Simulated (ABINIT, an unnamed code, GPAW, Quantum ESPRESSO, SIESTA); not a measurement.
# One structure in several programs: a (001) slab of Ta2N (cut from a parent of space group no. 164; 9 atoms in the cell)

Self-consistent single point.

```xyz
9
Lattice="3.1079 0.0000 0.0000 -1.5539 2.6915 0.0000 0.0000 0.0000 22.2205" Properties=species:S:1:pos:R:3 pbc="T T T"
Ta     1.5539     0.8972     5.0000
Ta     0.0000     1.7943     7.4808
Ta     1.5539     0.8972     9.8698
Ta     0.0000     1.7943    12.3506
Ta     1.5539     0.8972    14.7397
Ta     0.0000     1.7943    17.2205
N      0.0000     0.0000     6.2404
N      0.0000     0.0000    11.1102
N      0.0000     0.0000    15.9801
```

Shared settings, as the unnamed code writes them: kpoints.mp_grid.grid = 4 4 1; scf.occupations.method = gaussian; scf.occupations.width = 0.1 eV. Potentials and cutoffs stand in the table. The k-mesh is coarse for this metal: the unnamed code's free energy is -60755.193 eV per cell here and -60755.572 eV on an 8 8 1 mesh. The forces compare the programs at one mesh and aren't converged values for the slab.

```json
[
 {"code": "SIESTA", "model": "GGA PBE, numerical atomic orbitals DZP, PseudoDojo PBE standard norm-conserving potentials (rewritten from UPF to PSML)", "largest force (eV/Å)": "1.041", "cutoff": "grid 400 Ry"},
 {"code": "ABINIT", "model": "PBE, PAW (JTH v2.0 PBE PAW)", "largest force (eV/Å)": "0.544", "cutoff": "26 Ha"},
 {"code": "GPAW", "model": "PBE, GPAW PAW datasets PBE (gpaw-data 1.0.1)", "largest force (eV/Å)": "0.580", "cutoff": "950 eV"},
 {"code": "unnamed code", "model": "PBE, PAW files", "largest force (eV/Å)": "0.535", "cutoff": "420 eV"},
 {"code": "Quantum ESPRESSO", "model": "PBE, PseudoDojo standard norm-conserving (PBE) pseudopotentials", "largest force (eV/Å)": "0.563", "cutoff": "85 Ry"}
]
```

Size of the force on each atom (eV/Å): Sizes of forces hide their directions.

```
code                Ta1    Ta2    Ta3    Ta4    Ta5    Ta6     N7     N8     N9
----------------  -----  -----  -----  -----  -----  -----  -----  -----  -----
SIESTA            0.027  0.749  1.040  1.041  0.749  0.027  0.068  0.000  0.068
ABINIT            0.106  0.277  0.544  0.544  0.277  0.106  0.054  0.000  0.054
GPAW              0.060  0.315  0.580  0.580  0.315  0.060  0.053  0.000  0.053
unnamed           0.104  0.274  0.535  0.535  0.274  0.104  0.050  0.000  0.050
Quantum ESPRESSO  0.076  0.299  0.563  0.563  0.299  0.076  0.036  0.000  0.036
```

On the unnamed code's run: spin-orbit coupling is off. Spin polarisation is off; with an odd number of electrons in the cell that forces a metal, and a magnetic state may lie lower.

The spread over the programs that give each value: largest force within 0.506 eV/Å.

SIESTA uses small atom-centred bases, whose incompleteness enters pressures, forces and empty levels differently from a plane-wave cutoff. In the force vectors, SIESTA (by 0.488) lies more than 0.08 eV/Å from the median of the plane-wave programs.

The starting cell comes from a database of computed structures (which also holds hypothetical and non-ambient phases and stackings), without a prior relaxation at this level. The slab is cut from that crystal, and its faces are unrelaxed. Its lattice was rescaled in the plane by a random factor within 2.5 % of one.

Keys are those of the unnamed code.
